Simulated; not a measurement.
Output of an unnamed-code run (abridged):

```
WARN the atoms were moved onto the symmetric positions of the space group found under crystal.symmetry.tolerance 1.0e-5 (fractional …
WARN dft: RAYON_NUM_THREADS=1 ignored (pool sized by the plan → 1); use --threads N
Pseudopotentials: kind: paw
Pseudopotential: Si, paw, valence charge 4
Pseudopotential: W, paw, valence charge 14
Crystal: 12 atoms, lattice volume = 458.247 Å³
Basis set: ecut = 420.4159175005146 eV, 9007 PW (Γ), exchange–correlation on 48×120×240 points (8 copies of the dense FFT grid, shifted against one another)
Bands: 56, of which v1, the nominal top of the filled ones, is band 44 counted from 1 (43 counted from 0)
Symmetry: 8 space group operations
Space group: C2/m (ITA 12), of the structure as read, at distance tolerance 7.7e-5 Å
k-points: 8 of 21
Initial density: superposition of atomic densities (neutral atoms: chi_scale 0, normalization atom)
Initial wavefunctions: pseudopotential atomic-orbital guess
Eigensolver: davidson
Functional: x = pbe(κ = 0.804, μ = 0.2195149727645171), c = pbe(β = 0.06672455060314922)
SCF iter   1: F=—  HF=-46630.221680 eV  |F-HF|=—  |Δ(HF+E_count)|=         —  Δρ=3.22e-2  dr2=2.00e1  ethr=3.10e-3  ⟨swp⟩=12.1  Hψ=2637  notcnv=0
all-band conjugate gradients solve this SCF's bands
preconditioner: auto → LDOS
SCF iter   2: F=—  HF=-46628.674960 eV  |F-HF|=—  |Δ(HF+E_count)|=    1.55e0  S|Δr|=    0.00e0  Δρ=2.37e-2  dr2=1.46e1  ethr=3.10e-3  ⟨swp⟩=5.4  Hψ=1159  notcnv=0  defer=36
SCF iter   3: F=—  HF=-46626.647278 eV  |F-HF|=—  |Δ(HF+E_count)|=    2.03e0  S|Δr|=    0.00e0  Δρ=4.03e-3  dr2=1.22e-1  ethr=3.10e-3  ⟨swp⟩=4.2  Hψ=1054  notcnv=0  defer=34
SCF iter   4: F=—  HF=-46626.626097 eV  |F-HF|=—  |Δ(HF+E_count)|=   2.12e-2  S|Δr|=    0.00e0  Δρ=1.56e-3  dr2=2.27e-2  ethr=1.39e-4  ⟨swp⟩=3.6  Hψ=1084  notcnv=0  defer=30
SCF iter   5: F=—  HF=-46626.621869 eV  |F-HF|=—  |Δ(HF+E_count)|=   4.23e-3  S|Δr|=    0.00e0  Δρ=6.47e-4  dr2=3.22e-3  ethr=2.58e-5  ⟨swp⟩=2.1  Hψ=698  notcnv=0  defer=30
SCF iter   6: F=—  HF=-46626.621926 eV  |F-HF|=—  |Δ(HF+E_count)|=   5.72e-5  S|Δr|=    0.00e0  Δρ=2.80e-4  dr2=8.72e-4  ethr=3.66e-6  ⟨swp⟩=3.4  Hψ=932  notcnv=0  defer=30
SCF iter   7: F=—  HF=-46626.621901 eV  |F-HF|=—  |Δ(HF+E_count)|=   2.57e-5  S|Δr|=    0.00e0  Δρ=8.03e-5  dr2=7.18e-5  ethr=9.90e-7  ⟨swp⟩=2.0  Hψ=601  notcnv=0  defer=30
SCF iter   8: F=—  HF=-46626.621895 eV  |F-HF|=—  |Δ(HF+E_count)|=   5.86e-6  S|Δr|=    0.00e0  Δρ=2.38e-5  dr2=2.98e-6  ethr=8.16e-8  ⟨swp⟩=2.0  Hψ=629  notcnv=0  defer=30
SCF iter   9: F=—  HF=-46626.621899 eV  |F-HF|=—  |Δ(HF+E_count)|=   4.02e-6  S|Δr|=    0.00e0  Δρ=7.20e-6  dr2=4.09e-7  ethr=3.38e-9  ⟨swp⟩=3.2  Hψ=946  notcnv=0  defer=30
SCF iter  10: F=-46626.621899 eV  HF=-46626.621899 eV  |F-HF|=2.14e-8  |Δ(HF+E_count)|=   2.14e-7  S|Δr|=    0.00e0  Δρ=2.13e-6  dr2=5.84e-8  ethr=1.14e-10  ⟨swp⟩=21.1  Hψ=2662  notcnv=0
SCF 1 converged in 10 iterations: F = -46626.621899 eV  dr2 = 5.84e-8
SCF converged after 10 iterations
Stability not checked (fill_not_monotonic)
Free energy (F): -46626.621899 eV
Harris-Foulkes:  -46626.621899 eV  (|F-HF|=2.14e-8)
Internal energy: -46626.615927 eV  (E = F + TS)
E sigma→0 (E₀):  -46626.620406 eV
Entropy (-TS):   -0.005972 eV (-0.498 meV/atom)
Fermi energy:    2.491287 eV
--- Per-component energies (eV) ---
  E_band       = -1494.447089
  E_kinetic    = 2013.347603
  E_local      = -35449.234056  (includes V_loc(G=0)·N_el)
  E_nonlocal   = 75.597432
  E_hartree    = 16915.494540
  E_xc         = -1521.676988
  E_vxc        = -1306.493388  (∫ρ·V_xc dr)
  E_paw        = -38400.815809  (= ΣΔE_a)
  E_vpaw       = -658.619744  (= ΣTr[D̂ρ^β])
  E_aug_tail   = 0.000867  (compensation charges beyond the density's cutoff)
  E_ewald      = 9740.670483
  E_smearing   = -0.005972  (= −TS)
  E_closure    = 0.000000  (closes the sum)
  Σ components = -46626.621899   (vs F -46626.621899, Δ=0.00e0)
--- Forces (eV/Å), atoms counted from 1 ---
  atom   1  Si     0.00000000    -0.08649408    -0.43931706
  atom   2  Si    -0.00000000    -0.05380465     0.46242207
  atom   3  Si     0.00000000    -0.08649408    -0.43931706
  atom   4  Si    -0.00000000    -0.05380465     0.46242207
  atom   5  Si     0.00000000     0.05380465    -0.46242207
  atom   6  Si    -0.00000000     0.08649408     0.43931706
  atom   7  Si     0.00000000     0.05380465    -0.46242207
  atom   8  Si    -0.00000000     0.08649408     0.43931706
  atom   9  W     -0.00000000    -0.33883969     0.23079886
  atom  10  W     -0.00000000    -0.33883969     0.23079886
  atom  11  W      0.00000000     0.33883969    -0.23079886
  atom  12  W      0.00000000     0.33883969    -0.23079886
  max |Σ_I F_I| component: 1.11e-16 eV/Å
--- Stress (GPa, compression-positive) ---
       -3.916015      -0.000000      -0.000000
       -0.000000      -0.669533       0.950240
       -0.000000       0.950240      -1.783593
  P = ⅓ Tr σ = -2.1230 GPa (-21.230 kbar)
  The stress holds the Pulay correction. Without it, at fixed plane waves, as pw.x and ABINIT print it: P = -2.1363 GPa
--- Band table (eV; the first three rows and the last of 8) ---
  k-point 0: bands = ["-70.9808", "-70.9807", "-70.9770", "-70.9770", "-35.3608", "-35.3582", "-35.2732", "-35.2703", "-35.1685", "-35.1637", "-35.1614", "-35.1525", "-35.1331", "-35.1321", "-35.1225", "-35.1222", "-9.9301", "-8.1997", "-7.5189", [...]
  k-point 1: bands = ["-70.9807", "-70.9807", "-70.9770", "-70.9770", "-35.3601", "-35.3588", "-35.2724", "-35.2710", "-35.1669", "-35.1633", "-35.1608", "-35.1552", "-35.1329", "-35.1324", "-35.1224", "-35.1222", "-9.6738", "-8.9542", "-7.2771", [...]
  k-point 2: bands = ["-70.9794", "-70.9793", "-70.9756", "-70.9756", "-35.3561", "-35.3538", "-35.2693", "-35.2668", "-35.1718", "-35.1710", "-35.1639", "-35.1608", "-35.1601", "-35.1582", "-35.1575", "-35.1487", "-9.6274", "-7.9646", "-7.2129", [...]
  k-point 7: bands = ["-70.9737", "-70.9737", "-70.9701", "-70.9701", "-35.3369", "-35.3363", "-35.3261", "-35.3258", "-35.3112", "-35.3112", "-35.2531", "-35.2528", "-35.1440", "-35.1432", "-35.1366", "-35.1354", "-7.2537", "-6.7491", "-5.8454", [...]
```

The structure:

```
CELL_PARAMETERS angstrom
      3.20798     0.00000     0.00000
      0.00000     8.42068     0.00000
      0.00000     0.00000    16.96370
ATOMIC_POSITIONS crystal
  Si 0.00000 0.15340 0.47109
  Si 0.50000 0.08066 0.35370
  Si 0.50000 0.65340 0.47109
  Si 0.00000 0.58066 0.35370
  Si 0.00000 0.00827 0.64630
  Si 0.50000 0.93553 0.52891
  Si 0.50000 0.50827 0.64630
  Si 0.00000 0.43553 0.52891
  W  0.00000 0.86703 0.41239
  W  0.50000 0.36703 0.41239
  W  0.00000 0.72190 0.58761
  W  0.50000 0.22190 0.58761
```

### Question
What input produced this log?

### Answer
Other spellings and defaults could give the same log, and not every line can be read from it. The input that was run (DFT, PBE, plane waves, PAW files):

Unnamed-code input:
```yaml
# WSi2
crystal:
  lattice:
    - [3.20797900, 0.00000000, 0.00000000]
    - [0.00000000, 8.42068100, 0.00000000]
    - [0.00000000, 0.00000000, 16.96370000]
  atoms:
    - { symbol: Si, position_ang: [0.00000000, 1.29175773, 7.99139551] }
    - { symbol: Si, position_ang: [1.60398950, 0.67921213, 5.99999284] }
    - { symbol: Si, position_ang: [1.60398950, 5.50209823, 7.99139551] }
    - { symbol: Si, position_ang: [0.00000000, 4.88955263, 5.99999284] }
    - { symbol: Si, position_ang: [0.00000000, 0.06963903, 10.96370716] }
    - { symbol: Si, position_ang: [1.60398950, 7.87776601, 8.97230449] }
    - { symbol: Si, position_ang: [1.60398950, 4.27997953, 10.96370716] }
    - { symbol: Si, position_ang: [0.00000000, 3.66742551, 8.97230449] }
    - { symbol: W, position_ang: [0.00000000, 7.30099989, 6.99569417] }
    - { symbol: W, position_ang: [1.60398950, 3.09065939, 6.99569417] }
    - { symbol: W, position_ang: [0.00000000, 6.07887277, 9.96800583] }
    - { symbol: W, position_ang: [1.60398950, 1.86853227, 9.96800583] }
basis:
  ecutwfc: 30.9 Ry
kpoints:
  mp_grid: { grid: [7, 3, 1] }
hamiltonian:
  xc: pbe
  pseudopotentials: { paw: { folder: ./paw }, kind: paw }
scf:
  occupations: { method: methfessel_paxton, width: 0.0073 Ry }
output:
  forces: true
  eigenvalues: true
  stress: true
```

The starting cell comes from a database of computed structures (which also holds hypothetical and non-ambient phases and stackings), without a prior relaxation at this level. The slab is cut from that crystal, and its faces are unrelaxed. Its lattice was rescaled in the plane by a random factor within 2.5 % of one. Spin-orbit coupling is off. Spin polarisation is off.

The unnamed code is a quantum-chemistry and plane-wave program.
